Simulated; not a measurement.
# GaSe: biaxial strain −2.13 %, plane normal [001], relaxed out of plane

Start from GaSe in the beta-GaS type structure (space group P6_3/mmc, No. 194; a = 3.7536 Å, c = 16.1179 Å; layered, stacked along the Cartesian z axis). Axes: x lies along a and z along c of the hexagonal cell.

One thing is altered: biaxial strain −2.13 %, plane normal [001], relaxed out of plane (Cartesian); in-plane vectors clamped, the third vector and the atoms free.

Computed with r2SCAN+rVV10 (plane waves to 500 eV, PAW, without spin-orbit coupling). Γ-centred 10×10×2 mesh, Fermi–Dirac width 0.05 eV.

```csv
quantity,base,changed,shift
space group,P6_3/mmc (No. 194),P6_3/mmc (No. 194),–
"pressure (mean of the normal stresses, compression positive)",0.00 GPa,1.96 GPa,+1.96 GPa
band gap (an upper bound: an edge found on the path is not a true extremum; the changed cell),1.47 eV,1.72 eV,+0.25 eV
out-of-plane strain,–,+1.15 %,–
ratio −ε⊥/ε∥,–,0.54,–
mean in-plane stress (compression positive),–,+2.9 GPa,–
```

No phonon test of stability was made.

The program is a code for electronic structure.
